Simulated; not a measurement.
A geometry from early in the relaxation of a constructed model of the (111)A surface of zinc-blende CdTe, Cd-terminated, Te trimer, 2x2 (bottom of the slab: 2 H on 4 bottom sites).

Host crystal: zinc-blende CdTe, with a band gap (PBE, scalar-relativistic without spin-orbit coupling).

```
CELL_PARAMETERS angstrom
      9.36209     0.00000     0.00000
     -4.68105     8.10781     0.00000
      0.00000     0.00000    33.00000
ATOMIC_POSITIONS crystal
  Te 0.00000 0.00000 0.29686
  Te 0.50000 0.00000 0.29686
  Te 0.00000 0.50000 0.29686
  Te 0.50000 0.50000 0.29686
  Cd 0.33333 0.16667 0.32582
  Cd 0.83333 0.16667 0.32582
  Cd 0.33333 0.66667 0.32582
  Cd 0.83333 0.66667 0.32582
  Te 0.33333 0.16667 0.41268
  Te 0.83333 0.16667 0.41268
  Te 0.33333 0.66667 0.41268
  Te 0.83333 0.66667 0.41268
  Cd 0.16667 0.33333 0.44164
  Cd 0.66667 0.33333 0.44164
  Cd 0.16667 0.83333 0.44164
  Cd 0.66667 0.83333 0.44164
  Te 0.16667 0.33333 0.52850
  Te 0.66667 0.33333 0.52850
  Te 0.16667 0.83333 0.52850
  Te 0.66667 0.83333 0.52850
  Cd 0.00000 0.00000 0.55746
  Cd 0.50000 0.00000 0.55746
  Cd 0.00000 0.50000 0.55746
  Cd 0.50000 0.50000 0.55746
  Te 0.00000 0.00000 0.64432
  Te 0.50000 0.00000 0.64432
  Te 0.00000 0.50000 0.64432
  Te 0.50000 0.50000 0.64432
  Cd 0.33333 0.16667 0.67328
  Cd 0.83333 0.16667 0.67328
  Cd 0.33333 0.66667 0.67328
  Cd 0.83333 0.66667 0.67328
  H  0.00000 0.00000 0.24383
  H  0.50000 0.50000 0.24383
  Te 0.40173 0.09827 0.75617
  Te 0.40173 0.80346 0.75617
  Te 0.69654 0.09827 0.75617
```

Model: 37-atom slab, 16.9 Å thick at the start with caps and adatoms, 3x3x1 mesh, Fermi-Dirac 0.025 eV, dipole correction, one frame; start symmetry kept, larger cells not searched; no spin, no spin-orbit, no U.

**Question.** Which of the free atoms feel forces over three tenths of the largest in PBE, and what are they? Held atoms (counted from 1): 9, 10, 11, 12, 13, 14, 15, 16.

**Answer.** 

```json
[
 {"atom": "Te36", "Fx (eV/Å)": "-0.01", "Fy": "-2.36", "Fz": "0.12"},
 {"atom": "Te37", "Fx (eV/Å)": "2.04", "Fy": "1.19", "Fz": "0.12"},
 {"atom": "Te35", "Fx (eV/Å)": "-2.02", "Fy": "1.17", "Fz": "0.13"},
 {"atom": "H33", "Fx (eV/Å)": "0.01", "Fy": "-0.01", "Fz": "1.02"},
 {"atom": "H34", "Fx (eV/Å)": "0.01", "Fy": "-0.01", "Fz": "1.02"},
 {"atom": "Te26", "Fx (eV/Å)": "-0.01", "Fy": "0.00", "Fz": "-0.97"},
 {"atom": "Cd5", "Fx (eV/Å)": "0.75", "Fy": "-0.43", "Fz": "0.00"},
 {"atom": "Cd8", "Fx (eV/Å)": "0.74", "Fy": "-0.43", "Fz": "0.00"},
 {"atom": "Te1", "Fx (eV/Å)": "-0.04", "Fy": "0.03", "Fz": "-0.83"},
 {"atom": "Te4", "Fx (eV/Å)": "-0.05", "Fy": "0.03", "Fz": "-0.83"},
 {"atom": "Cd6", "Fx (eV/Å)": "-0.72", "Fy": "0.41", "Fz": "-0.09"},
 {"atom": "Cd7", "Fx (eV/Å)": "-0.72", "Fy": "0.42", "Fz": "-0.09"}
]
```
